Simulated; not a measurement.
Data:

Host crystal: wurtzite GaN, with a band gap (PBE, scalar-relativistic without spin-orbit coupling).

End structure of Ni on the 1x1 (10-10) surface of wurtzite GaN (cut with top plane Ga + N), one in a 2x1 cell, started at the site 'hollow Ga':

```yaml
crystal:
  lattice:
    - [6.43695, 0.00000, 0.00000]
    - [0.00000, 5.24310, 0.00000]
    - [0.00000, 0.00000, 28.50000]
  atoms:
    - { symbol: Ga, position: [0.25000, 0.02811, 0.34683] }
    - { symbol: Ga, position: [0.75000, 0.02811, 0.34683] }
    - { symbol: N, position: [0.25000, 0.37330, 0.33765] }
    - { symbol: N, position: [0.75000, 0.37330, 0.33765] }
    - { symbol: Ga, position: [0.00000, 0.49269, 0.36591] }
    - { symbol: Ga, position: [0.50000, 0.49269, 0.36591] }
    - { symbol: N, position: [0.00000, 0.86834, 0.36879] }
    - { symbol: N, position: [0.50000, 0.86834, 0.36879] }
    - { symbol: Ga, position: [0.00000, 0.00004, 0.43656] }
    - { symbol: Ga, position: [0.50000, 0.00004, 0.43656] }
    - { symbol: N, position: [0.00000, 0.37432, 0.43473] }
    - { symbol: N, position: [0.50000, 0.37432, 0.43473] }
    - { symbol: Ga, position: [0.25000, 0.49484, 0.46645] }
    - { symbol: Ga, position: [0.75000, 0.49484, 0.46645] }
    - { symbol: N, position: [0.25000, 0.87236, 0.46737] }
    - { symbol: N, position: [0.75000, 0.87236, 0.46737] }
    - { symbol: Ga, position: [0.25008, 0.99603, 0.53321] }
    - { symbol: Ga, position: [0.74998, 0.99607, 0.53350] }
    - { symbol: N, position: [0.25006, 0.37226, 0.53217] }
    - { symbol: N, position: [0.75002, 0.37318, 0.53257] }
    - { symbol: Ga, position: [0.00249, 0.49802, 0.56395] }
    - { symbol: Ga, position: [0.49763, 0.49793, 0.56399] }
    - { symbol: N, position: [0.00153, 0.87336, 0.56543] }
    - { symbol: N, position: [0.49853, 0.87333, 0.56548] }
    - { symbol: Ga, position: [0.99565, 0.99011, 0.63289] }
    - { symbol: Ga, position: [0.50489, 0.99004, 0.63296] }
    - { symbol: N, position: [0.00226, 0.36790, 0.63001] }
    - { symbol: N, position: [0.49844, 0.36778, 0.63004] }
    - { symbol: Ga, position: [0.25030, 0.47698, 0.66640] }
    - { symbol: Ga, position: [0.75036, 0.52008, 0.65183] }
    - { symbol: N, position: [0.25024, 0.86328, 0.66421] }
    - { symbol: N, position: [0.75038, 0.86588, 0.66241] }
    - { symbol: Ni, position: [0.25029, 0.08205, 0.71335] }
```

Slab: 33 atoms, 9.3 Å thick at the start under the adsorbate (thin: gaps and levels are the slab's own); k 3x4x1, smearing 0.01 eV, dipole-corrected; 16 atoms held, the rest relaxed; no symmetry held; spin-polarised, no spin-orbit, no U, no dispersion correction. The net moment vanished, but the end state isn't free of spin polarisation: regions of opposite spin cancel (absolute magnetization 0.56 μB a cell). At the end it is bonded to 3 Ga + N. In PBE it is, or lies within 0.03 eV of, the lowest of the starts that converged.

A negative adsorption energy means that the adsorbate is more stable on the surface than in its reference.

Problem. What is the computed change of the step from the bottom to the top vacuum level, against the clean slab (PBE run with an electronic-structure code)?

Solution. -0.87 eV

Problem. Predict the adsorption energy against an atom of fcc Ni, ferromagnetic from PBE.

Solution. 1.74 eV
